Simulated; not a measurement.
Functionals compared on a O vacancy (middle of the slab) in a 2x2 cell of the 1x1 (10-10) surface of wurtzite ZnO (cut with top plane O + Zn), in the program (plane waves, PAW). The structure was relaxed with PBE; the other rows are single points on it, each with its references at the same level. Cutoff 420 eV (500 eV for r2SCAN). The points keep PBE's geometry, so the relaxation of a polaron and the settling of charge on one site are left out. All three functionals used the mesh 3x2x1. The formation energies count the removed oxygen as half an O2 molecule (oxygen-rich limit).

Host crystal: wurtzite ZnO, with a band gap (PBE, scalar-relativistic without spin-orbit coupling).

Set-up: 63 atoms, 9.4 Å thick at the start (thin: gaps and levels are the slab's own); mesh 3x2x1; 0.01 eV smearing; dipole correction on; 12 atoms held, the rest relaxed; held to the start's symmetry, so lower structures may exist; spin-polarised from one start with parallel moments (other orders not tried), no spin-orbit, no U. The starting moment vanished. These notes are the PBE run's. r2SCAN: The program's check for a lower electronic state was not made. HSE06: The program's check for a lower electronic state was not made.

```json
[
 {"functional": "PBE", "formation energy (eV)": "3.62", "magnetic moment of the cell (μB)": "0.00"},
 {"functional": "r2SCAN", "formation energy (eV)": "4.16", "magnetic moment of the cell (μB)": "0.00"},
 {"functional": "HSE06", "formation energy (eV)": "[?]", "magnetic moment of the cell (μB)": "0.00"}
]
```

Problem. What belongs in the gaps?

Solution. 
- HSE06, formation energy (eV): 4.06

The program is a code for electronic structure.
